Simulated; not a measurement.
ZrS2 on ZrS2 (ZrS2 octahedral (1T); facing atoms over hollows or bridges), space group P-3m1.

The geometry comes from a PBE+D3(BJ) relaxation.

```xyz
6
Lattice="3.6489 0.0000 0.0000 -1.8245 3.1601 0.0000 0.0000 0.0000 26.9000" Properties=species:S:1:pos:R:3 pbc="T T T"
S      1.8245     1.0534     9.1213
Zr     0.0000     0.0000    10.5793
S      0.0000     2.1067    12.0344
S      1.8245     1.0534    14.8656
Zr     0.0000     0.0000    16.3207
S      0.0000     2.1067    17.7787
```

These are HSE06 (plane waves to 420 eV, PAW) values and carry that method's errors. Scalar-relativistic, without spin–orbit coupling. Its k-point mesh 9×9×1, Fermi–Dirac width 0.01 eV. HSE06 ran on meshes of its own (9×9×1); its edges and gaps are taken over the mesh and over extra points off it, mostly where PBE has its edges. A dipole correction is on.

Task: List the levels next to the gap at (-0.500, 0.000, 0.000) of this cell's own (folded) zone, from the top of the valence band (the table ends after a fixed count of bands, which can cut a degenerate set).

Result: 
| band | E − E_v (eV) |
|---|---|
| v4 | -1.683 |
| v3 | -1.215 |
| v2 | -1.024 |
| v1 | -1.010 |
| c1 | 1.839 |
| c2 | 1.927 |
| c3 | 4.511 |
| c4 | 4.524 |
